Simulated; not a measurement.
Amorphous Si$_{45}$N$_{60}$, 105 atoms at 2.89 g/cm³, one PBE-relaxed geometry, zone centre. Methods: PBE, scalar-relativistic without spin-orbit coupling; r2SCAN, scalar-relativistic without spin-orbit coupling; HSE06, scalar-relativistic without spin-orbit coupling. Plane waves to 420 eV (r2SCAN 500 eV); exact exchange is cut at the cell's faces. At PBE the levels at both edges of the gap are localised (band-tail or defect states), and the nearest spread-out levels lie 3.0 eV apart at the zone centre. The higher rungs were started with moments on some atoms, which died out.

A CHGNet melt-quench gave the starting glass, which DFT then relaxed. N atoms were pushed apart under 1.9 Å during the dynamics, to hinder bonds among them. The hot cell started wider than the set density and was brought back towards it in steps. It is the lowest in DFT energy of 2 quenches. It is a model cell: composition and starting density were chosen by hand, and all elements were melted together. No dispersion term was used. A short ab initio anneal came between quench and relaxation. Its density started from a set value of 2.89 and ended at 2.89 g/cm³. The quench (nominally 300 K/ps over its main leg) was far faster than any real one, so the model tends to hold more defects than a real film. One small periodic cell is one sample of the glass; other quenches scatter about these values. The volume was held where the preparation left it and the shape relaxed, at a PBE pressure of -1.4 GPa (tension). Stress components on the final sampling reach 1.4 GPa.

The relaxation ran on the zone centre alone. At PBE the gap between localised states is 1.23 eV on a 2×2×2 Γ-centred mesh, and the spacing at the zone centre alone 1.23 eV.

Problem. What zone-centre spacing does r2SCAN give, roughly?

Solution. 1.58 eV (+0.35 eV against PBE).

Problem. What zone-centre spacing does HSE06 give, roughly?

Solution. 2.49 eV (+1.26 eV against PBE).

The highest filled and the lowest empty state spread over these numbers of atoms (participation numbers): PBE: 3.6 and 6.0; r2SCAN: 3.5 and 5.8; HSE06: 3.6 and 5.8.
